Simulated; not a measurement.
Consider a 64-atom cell of (Si,Ge) started in the hexagonal diamond (lonsdaleite) structure, site fractions Si 0.250, Ge 0.750, short-range order 0.00 among the nearest mixed sites of the first mixed sublattice (0 is random, a negative value favours unlike neighbours), space group P1 at the end. Its start:

```yaml
crystal:
  lattice:
    - [2.00001, -10.38977, -6.61282]
    - [-1.99963, 10.38928, -6.61194]
    - [9.99560, 3.46278, 6.61222]
  atoms:
    - { symbol: Ge, position: [0.63553, 0.46977, 0.17013] }
    - { symbol: Ge, position: [0.38843, 0.59218, 0.04535] }
    - { symbol: Si, position: [0.89423, 0.09293, 0.04708] }
    - { symbol: Ge, position: [0.38630, 0.09441, 0.54116] }
    - { symbol: Si, position: [0.63167, 0.71620, 0.41587] }
    - { symbol: Si, position: [0.13004, 0.21499, 0.41060] }
    - { symbol: Ge, position: [0.38611, 0.84567, 0.29533] }
    - { symbol: Ge, position: [0.88826, 0.34641, 0.29283] }
    - { symbol: Ge, position: [0.13767, 0.97199, 0.17028] }
    - { symbol: Ge, position: [0.63618, 0.21597, 0.91130] }
    - { symbol: Ge, position: [0.37796, 0.33788, 0.78929] }
    - { symbol: Ge, position: [0.63351, 0.96676, 0.66846] }
    - { symbol: Ge, position: [0.13039, 0.46026, 0.66528] }
    - { symbol: Ge, position: [0.88258, 0.59394, 0.53773] }
    - { symbol: Ge, position: [0.13348, 0.71951, 0.91581] }
    - { symbol: Si, position: [0.88372, 0.84736, 0.78922] }
    - { symbol: Si, position: [0.36492, 0.03176, 0.33475] }
    - { symbol: Si, position: [0.11636, 0.15833, 0.21162] }
    - { symbol: Ge, position: [0.62413, 0.66505, 0.21504] }
    - { symbol: Ge, position: [0.11392, 0.65327, 0.70526] }
    - { symbol: Ge, position: [0.35756, 0.27964, 0.57841] }
    - { symbol: Ge, position: [0.86134, 0.78408, 0.58162] }
    - { symbol: Ge, position: [0.12051, 0.40721, 0.45881] }
    - { symbol: Ge, position: [0.61830, 0.90649, 0.46030] }
    - { symbol: Si, position: [0.86413, 0.53066, 0.33205] }
    - { symbol: Ge, position: [0.36663, 0.78221, 0.08493] }
    - { symbol: Ge, position: [0.11098, 0.90935, 0.95630] }
    - { symbol: Ge, position: [0.36599, 0.53236, 0.83334] }
    - { symbol: Ge, position: [0.86851, 0.03560, 0.83737] }
    - { symbol: Si, position: [0.61372, 0.15382, 0.70324] }
    - { symbol: Ge, position: [0.86559, 0.27499, 0.08211] }
    - { symbol: Ge, position: [0.61256, 0.40464, 0.95754] }
    - { symbol: Ge, position: [0.54575, 0.21463, 0.33040] }
    - { symbol: Si, position: [0.29381, 0.33954, 0.21062] }
    - { symbol: Si, position: [0.80680, 0.85159, 0.21499] }
    - { symbol: Ge, position: [0.30425, 0.84093, 0.70624] }
    - { symbol: Ge, position: [0.54907, 0.46709, 0.58104] }
    - { symbol: Ge, position: [0.04817, 0.97245, 0.58053] }
    - { symbol: Si, position: [0.30610, 0.59461, 0.46210] }
    - { symbol: Ge, position: [0.80894, 0.09453, 0.46256] }
    - { symbol: Ge, position: [0.04898, 0.71587, 0.33350] }
    - { symbol: Ge, position: [0.55627, 0.97041, 0.08486] }
    - { symbol: Ge, position: [0.29772, 0.09669, 0.95447] }
    - { symbol: Ge, position: [0.55249, 0.72179, 0.83174] }
    - { symbol: Si, position: [0.05185, 0.21629, 0.83344] }
    - { symbol: Ge, position: [0.80213, 0.33657, 0.70604] }
    - { symbol: Ge, position: [0.05254, 0.46570, 0.08466] }
    - { symbol: Ge, position: [0.79986, 0.59565, 0.95789] }
    - { symbol: Ge, position: [0.44178, 0.28383, 0.16722] }
    - { symbol: Ge, position: [0.19877, 0.40073, 0.04154] }
    - { symbol: Ge, position: [0.70706, 0.91015, 0.04495] }
    - { symbol: Ge, position: [0.19778, 0.90802, 0.54242] }
    - { symbol: Ge, position: [0.44538, 0.53144, 0.41272] }
    - { symbol: Si, position: [0.95213, 0.03660, 0.41389] }
    - { symbol: Ge, position: [0.20100, 0.65567, 0.29653] }
    - { symbol: Ge, position: [0.70186, 0.15945, 0.29586] }
    - { symbol: Ge, position: [0.94708, 0.78566, 0.16948] }
    - { symbol: Ge, position: [0.44798, 0.03293, 0.91526] }
    - { symbol: Si, position: [0.19034, 0.15598, 0.78816] }
    - { symbol: Si, position: [0.44731, 0.77862, 0.66236] }
    - { symbol: Si, position: [0.95115, 0.27641, 0.67151] }
    - { symbol: Ge, position: [0.69806, 0.40458, 0.54046] }
    - { symbol: Ge, position: [0.94626, 0.52897, 0.91560] }
    - { symbol: Ge, position: [0.70011, 0.66095, 0.78854] }
```

Level of theory: PBE (plane waves to 420 eV, PAW). Scalar-relativistic, without spin–orbit coupling; PBE gaps are too small against experiment. Its k-point mesh 3×3×2, Fermi–Dirac width 0.01 eV.

Q: Predict the alloy's volume, bond lengths and gap.

A: The volume per atom comes out as 22.85 Å³. The Ge–Ge bonds (within 1.22 times the sum of covalent radii) is 2.484 Å on average, from 2.467 to 2.512 (72). The Ge–Si bonds (within 1.22 times the sum of covalent radii) is 2.432 Å on average, from 2.417 to 2.459 (48), the Si–Si bonds (within 1.22 times the sum of covalent radii) is 2.383 Å on average, from 2.372 to 2.404 (8) and the PBE gap over the mesh and listed points off it is closed or nearly so.
